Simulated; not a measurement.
A 217-atom cell of B on the C site + 1 H in diamond, charge 0, off equilibrium (a step of a relaxation). Level of theory: PBE, PAW (plane waves to 420 eV). Γ-point k-points, no spin polarisation. The relaxation began from host sites, with small random moves. Other starts of this defect can end lower.

```
217
Lattice="10.715 0.000 0.000 0.000 10.715 0.000 0.000 0.000 10.715" Properties=species:S:1:pos:R:3 pbc="T T T"
B     -0.007    -0.028    -0.024
C     -0.038     1.814     1.804
C      0.881     0.937     0.930
C      0.881     2.691     2.687
C      1.808    -0.066     1.824
C      1.806     1.830    -0.064
C      2.701     0.876     2.711
C      2.693     2.706     0.871
C     -0.004     0.002     3.575
C     -0.006     1.788     5.357
C      0.886     0.891     4.467
C      0.889     2.682     6.249
C      1.782     0.000     5.359
C      1.777     1.785     3.581
C      2.677     0.896     6.250
C      2.676     2.681     4.466
C     -0.001     0.002     7.146
C     -0.017     1.796     8.917
C      0.884     0.895     8.031
C      0.884     2.695     9.804
C      1.788    -0.008     8.921
C      1.780     1.788     7.141
C      2.674     0.894     9.807
C      2.676     2.684     8.031
C     -0.005     3.580     0.000
C     -0.005     5.362     1.785
C      0.885     4.470     0.888
C      0.889     6.251     2.679
C      1.778     3.582     1.781
C      1.783     5.364    -0.003
C      2.675     4.469     2.678
C      2.678     6.253     0.890
C     -0.006     3.582     3.579
C     -0.004     5.361     5.358
C      0.889     4.470     4.467
C      0.889     6.252     6.249
C      1.782     3.575     5.357
C      1.783     5.361     3.572
C      2.676     4.468     6.249
C      2.675     6.252     4.465
C     -0.005     3.579     7.136
C     -0.003     5.362     8.927
C      0.889     4.472     8.030
C      0.889     6.255     9.820
C      1.783     3.584     8.918
C      1.783     5.361     7.141
C      2.678     4.475     9.816
C      2.677     6.254     8.034
C     -0.003     7.149    -0.003
C     -0.016     8.921     1.799
C      0.892     8.034     0.887
C      0.877     9.806     2.691
C      1.781     7.144     1.783
C      1.789     8.916    -0.012
C      2.676     8.034     2.680
C      2.682     9.812     0.892
C     -0.004     7.138     3.578
C     -0.003     8.929     5.361
C      0.889     8.033     4.469
C      0.890     9.822     6.253
C      1.784     7.144     5.360
C      1.784     8.920     3.581
C      2.677     8.036     6.251
C      2.677     9.819     4.472
C     -0.002     7.144     7.142
C      0.007     8.924     8.923
C      0.886     8.033     8.032
C      0.923     9.802     9.798
C      1.783     7.143     8.925
C      1.787     8.932     7.141
C      2.685     8.031     9.823
C      2.683     9.825     8.028
C      3.568     0.003     0.003
C      3.579     1.789     1.784
C      4.468     0.894     0.891
C      4.463     2.683     2.679
C      5.360     0.000     1.786
C      5.358     1.789    -0.004
C      6.250     0.896     2.679
C      6.249     2.683     0.891
C      3.583    -0.004     3.587
C      3.570     1.788     5.360
C      4.468     0.895     4.471
C      4.461     2.682     6.250
C      5.357     0.001     5.360
C      5.357     1.788     3.573
C      6.247     0.894     6.250
C      6.247     2.682     4.464
C      3.572     0.001     7.139
C      3.574     1.791     8.919
C      4.464     0.895     8.032
C      4.468     2.684     9.816
C      5.356     0.003     8.928
C      5.356     1.789     7.142
C      6.249     0.896     9.819
C      6.247     2.682     8.033
C      3.582     3.588    -0.007
C      3.569     5.362     1.784
C      4.467     4.474     0.890
C      4.462     6.253     2.679
C      5.356     3.576     1.785
C      5.357     5.363    -0.002
C      6.247     4.467     2.678
C      6.248     6.253     0.893
C      3.568     3.573     3.571
C      3.569     5.359     5.357
C      4.461     4.467     4.465
C      4.462     6.252     6.250
C      5.353     3.574     5.356
C      5.354     5.361     3.571
C      6.248     4.468     6.249
C      6.248     6.253     4.464
C      3.570     3.575     7.140
C      3.572     5.363     8.926
C      4.463     4.469     8.033
C      4.465     6.253     9.821
C      5.358     3.577     8.925
C      5.356     5.362     7.142
C      6.247     4.471     9.820
C      6.248     6.254     8.036
C      3.573     7.143    -0.003
C      3.575     8.925     1.787
C      4.464     8.036     0.892
C      4.469     9.818     2.681
C      5.355     7.145     1.786
C      5.356     8.931     0.000
C      6.249     8.037     2.680
C      6.250     9.823     0.892
C      3.570     7.143     3.572
C      3.571     8.928     5.360
C      4.463     8.037     4.466
C      4.465     9.824     6.250
C      5.356     7.145     5.358
C      5.357     8.928     3.574
C      6.247     8.039     6.251
C      6.247     9.824     4.467
C      3.569     7.146     7.143
C      3.572     8.929     8.928
C      4.464     8.038     8.037
C      4.461     9.824     9.822
C      5.356     7.146     8.929
C      5.356     8.931     7.143
C      6.249     8.039     9.822
C      6.249     9.825     8.036
C      7.146     0.001    -0.003
C      7.140     1.788     1.785
C      8.036     0.894     0.889
C      8.030     2.682     2.678
C      8.916    -0.008     1.791
C      8.916     1.797    -0.013
C      9.804     0.893     2.686
C      9.805     2.688     0.889
C      7.137     0.000     3.576
C      7.139     1.789     5.358
C      8.030     0.894     4.468
C      8.031     2.681     6.249
C      8.925     0.002     5.358
C      8.921     1.788     3.575
C      9.817     0.896     6.248
C      9.817     2.682     4.466
C      7.139     0.004     7.141
C      7.138     1.790     8.927
C      8.031     0.891     8.028
C      8.027     2.690     9.821
C      8.921     0.008     8.918
C      8.923     1.789     7.141
C      9.803     0.926     9.799
C      9.817     2.689     8.026
C      7.136     3.580    -0.002
C      7.139     5.361     1.786
C      8.030     4.471     0.892
C      8.033     6.253     2.679
C      8.922     3.578     1.785
C      8.925     5.363    -0.001
C      9.816     4.471     2.679
C      9.817     6.253     0.894
C      7.139     3.575     3.571
C      7.140     5.360     5.357
C      8.033     4.467     4.464
C      8.033     6.254     6.251
C      8.924     3.575     5.357
C      8.925     5.361     3.572
C      9.818     4.469     6.248
C      9.819     6.250     4.467
C      7.140     3.574     7.141
C      7.141     5.362     8.928
C      8.033     4.469     8.035
C      8.033     6.255     9.821
C      8.924     3.576     8.925
C      8.925     5.361     7.143
C      9.816     4.472     9.817
C      9.818     6.255     8.034
C      7.139     7.145     0.002
C      7.139     8.932     1.789
C      8.030     8.033     0.891
C      8.023     9.825     2.684
C      8.925     7.146     1.786
C      8.920     8.923     0.008
C      9.818     8.030     2.686
C      9.799     9.807     0.926
C      7.141     7.145     3.572
C      7.140     8.931     5.359
C      8.034     8.038     4.468
C      8.033     9.824     6.251
C      8.925     7.145     5.360
C      8.925     8.927     3.577
C      9.819     8.038     6.252
C      9.818     9.822     4.466
C      7.141     7.147     7.145
C      7.142     8.934     8.930
C      8.034     8.041     8.038
C      8.034     9.826     9.822
C      8.928     7.148     8.930
C      8.927     8.933     7.145
C      9.820     8.043     9.823
C      9.817     9.827     8.040
H      1.680     1.320     1.408
```

### Question
Which atoms (counted from 1) feel the largest forces, and how much energy is released by the end of this relaxation?

### Answer

```csv
atom,Fx,Fy,Fz,size (eV/Å)
H217,3.00,1.38,1.64,3.68
C3,-2.87,-1.01,-1.98,3.63
B1,-0.32,0.23,0.12,0.41
C5,0.18,0.04,0.35,0.40
C51,-0.16,0.17,0.26,0.35
```
Relaxation lowers the energy by 0.35 eV.
